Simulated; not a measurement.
Worked example: self-consistent single point of a (100) slab of Sc (cut from a parent of space group no. 194; 4 atoms in the cell) in the unnamed code.

Method: PBE, PAW files (plane waves; the unnamed code).

```
CELL_PARAMETERS angstrom
      3.26687     0.00000     0.00000
      0.00000     5.29311     0.00000
      0.00000     0.00000    15.80040
ATOMIC_POSITIONS crystal
  Sc 0.50000 0.25000 0.37974
  Sc 0.00000 0.75000 0.43987
  Sc 0.00000 0.25000 0.56013
  Sc 0.50000 0.75000 0.62026
```

Reference input (self-consistent single point, DFT, PBE, plane waves, PAW files): basis.ecutwfc = 420 eV; kpoints.mp_grid.grid = 10 6 1; hamiltonian.xc = pbe; hamiltonian.pseudopotentials = {kind: paw} (an earlier, softer set of the program's PAW files); scf.occupations.method = cold; scf.occupations.width = 0.2 eV. This run's input differs from it in these lines:

Unnamed-code input:
```diff
@@ -11,3 +11,3 @@
 basis:
-  ecutwfc: 420.0 eV
+  ecutwfc: 335.0 eV
 kpoints:
```

Output, abridged:

```
SCF iter   1: F=—  HF=-8543.158042 eV  |F-HF|=—  |Δ(HF+E_count)|=         —  Δρ=2.43e-2  dr2=1.46e1  ethr=3.10e-3  ⟨swp⟩=7.7  Hψ=3108  notcnv=0
all-band conjugate gradients solve this SCF's bands
preconditioner: auto → LDOS
SCF iter   2: F=—  HF=-8540.726823 eV  |F-HF|=—  |Δ(HF+E_count)|=    2.43e0  S|Δr|=    0.00e0  Δρ=1.59e-2  dr2=2.81e0  ethr=3.10e-3  ⟨swp⟩=4.7  Hψ=1873  notcnv=0  defer=1
   [... lines left out ...]
SCF iter   8: F=—  HF=-8540.585316 eV  |F-HF|=—  |Δ(HF+E_count)|=   1.74e-5  S|Δr|=    0.00e0  Δρ=5.92e-5  dr2=2.72e-5  ethr=5.54e-7  ⟨swp⟩=2.0  Hψ=741  notcnv=0
SCF iter   9: F=—  HF=-8540.585520 eV  |F-HF|=—  |Δ(HF+E_count)|=   2.04e-4  S|Δr|=    0.00e0  Δρ=1.15e-5  dr2=5.06e-7  ethr=6.19e-8  ⟨swp⟩=2.0  Hψ=813  notcnv=0
SCF iter  10: F=-8540.585520 eV  HF=-8540.585520 eV  |F-HF|=1.50e-8  |Δ(HF+E_count)|=   4.48e-7  S|Δr|=    0.00e0  Δρ=5.06e-6  dr2=6.31e-8  ethr=2.27e-10  ⟨swp⟩=11.8  Hψ=3522  notcnv=0
SCF 1 converged in 10 iterations: F = -8540.585520 eV  dr2 = 6.31e-8
Stability not checked (fill_not_monotonic)
Free energy (F): -8540.585520 eV
Internal energy: -8540.603547 eV  (E = F + TS)
E sigma→0 (E₀):  -8540.591529 eV
Entropy (-TS):   0.018027 eV (4.507 meV/atom)
Fermi energy:    1.231725 eV
--- Forces (eV/Å), atoms counted from 1 ---
  atom   1  Sc     0.00000000     0.00000000     0.34854053
  atom   2  Sc     0.00000000     0.00000000     0.68983638
  atom   3  Sc     0.00000000     0.00000000    -0.68983638
  atom   4  Sc     0.00000000     0.00000000    -0.34854053
--- Stress (GPa, compression-positive) ---
       -0.208739       0.000000       0.000000
        0.000000      -2.088434       0.000000
        0.000000       0.000000      -1.550159
  P = ⅓ Tr σ = -1.2824 GPa (-12.824 kbar)
  The stress holds the Pulay correction. Without it, at fixed plane waves, as pw.x and ABINIT print it: P = -1.3565 GPa
```

The run converged in 10 iterations. Against the reference run the free energy goes up by 2.2 meV/atom and the largest force stays at 0.690 eV/Å.

The starting cell comes from a database of computed structures (which also holds hypothetical and non-ambient phases and stackings), without a prior relaxation at this level. The slab is cut from that crystal, and its faces are unrelaxed. Its lattice was rescaled in the plane by a random factor within 2.5 % of one. The cutoff lies below the one recommended for these files.
